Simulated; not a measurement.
Amorphous cells of 8 compositions: the gap between the highest filled and lowest empty level at the zone centre, by PBE and by a single point of r2SCAN on the same geometry (PBE, scalar-relativistic without spin-orbit coupling (plane waves to 420 eV, PAW); r2SCAN at 500 eV). The networks come from melt-quench runs on the CHGNet potential at compositions and starting densities chosen by hand, with anions pushed apart in the CHGNet dynamics, and DFT then relaxed them. The cells are small and were quenched far faster than real films, so single cells scatter. Defect or tail levels can set these gaps. The rows are the first to finish with both values and no moments.

```tsv
cell	PBE gap x (eV)	r2SCAN gap y (eV)
A (Si33N40, 2.94 g/cm3)	0.75	0.88
B (Si30N40Mo, 2.98 g/cm3)	0.96	1.25
C (Si30N38O3, 2.93 g/cm3)	1.06	1.30
D (Si30N36C3, 2.98 g/cm3)	1.24	1.48
E (Si30N44Ti3, 3.05 g/cm3)	1.52	1.79
F (Si30N41Al, 2.96 g/cm3)	2.33	2.76
G (Si15B15N35, 2.20 g/cm3)	2.63	withheld
H (Si27N40B4, 2.86 g/cm3)	2.73	3.18
```

Task: Fit a straight line through the 7 full rows and predict the withheld value for G (Si15B15N35, 2.20 g/cm3).

Result: Means: x = 1.513, y = 1.806. Slope = Σ(Δx Δy) / Σ(Δx²) = 3.784 / 3.316 = 1.14; the r.m.s. residual is 0.038. Prediction: 1.806 + 1.14 × (2.63 − 1.513) = 3.08. The run gave 3.08, 0.00 below the line.
